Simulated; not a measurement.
ZnSiP2, pressure series

Consider ZnSiP2 in the chalcopyrite structure (space group I-42d, No. 122).

```
CELL_PARAMETERS angstrom
     -2.70935     2.70935     5.26972
      2.70935    -2.70935     5.26972
      2.70935     2.70935    -5.26972
ATOMIC_POSITIONS crystal
  Zn 0.75000 0.25000 0.50000
  Zn 0.00000 0.00000 0.00000
  Si 0.25000 0.75000 0.50000
  Si 0.50000 0.50000 0.00000
  P  0.14230 0.12500 0.51730
  P  0.60770 0.62500 0.48270
  P  0.37500 0.85770 0.98270
  P  0.87500 0.39230 0.01730
```

Cell and atoms are relaxed at each pressure.

All numbers come from PBE (PAW, no SOC).

Computed cases, in order: pressure −1 GPa; 0 GPa (base); pressure 3 GPa; pressure 7 GPa; pressure 15 GPa; pressure 30 GPa; pressure 50 GPa; pressure 100 GPa.

**Question.** Between which two neighbouring cases does the band gap open or close?

**Answer.** Between pressure 50 GPa (0.44 eV) and pressure 100 GPa (zero). The whole series: pressure −1 GPa: 1.38 eV; 0 GPa (base): 1.36 eV; pressure 3 GPa: 1.28 eV; pressure 7 GPa: 1.19 eV; pressure 15 GPa: 1.02 eV; pressure 30 GPa: 0.76 eV; pressure 50 GPa: 0.44 eV; pressure 100 GPa: zero.

The mesh was chosen for an insulator and is coarse for the gapless case. From pressure 100 GPa on, the axis ratios lie over 15 % from the base's, so the cell there is far from its starting form. Load acts through the strain it causes; cell and atoms are relaxed under it. Whether these cells are dynamically stable was not tested. No other phases were tried under pressure. The final runs are not spin-polarised.
